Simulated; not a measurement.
# KBr, response to strain

Take KBr in the rock salt structure (space group Fm-3m, No. 225; a = 6.7052 Å) as the base. Axes: x, y, z lie along the cube axes.

Strains are applied to the cell and any free atomic positions relax; under biaxial strain the out-of-plane vector relaxes too.

Calculations: PBE (PAW; 420 eV plane waves; scalar-relativistic without spin-orbit coupling).

Candidates:
(a) biaxial strain +1.40 %, plane normal [001], relaxed out of plane
(b) biaxial strain −0.92 %, plane normal [001], relaxed out of plane
(c) strain tensor (xx, yy, zz, yz, xz, xy) = (−1.60, +1.07, +0.78, +0.24, −0.35, −0.27) %

For the base:

| Quantity | Result |
|---|---|
| Band gap | 4.31 eV |

Q: Order them by band gap, highest first.

A: (b) biaxial strain −0.92 %, plane normal [001], relaxed out of plane (4.35 eV), (c) strain tensor (xx, yy, zz, yz, xz, xy) = (−1.60, +1.07, +0.78, +0.24, −0.35, −0.27) % (4.29 eV), (a) biaxial strain +1.40 %, plane normal [001], relaxed out of plane (4.25 eV)

No phonon test of stability was made.
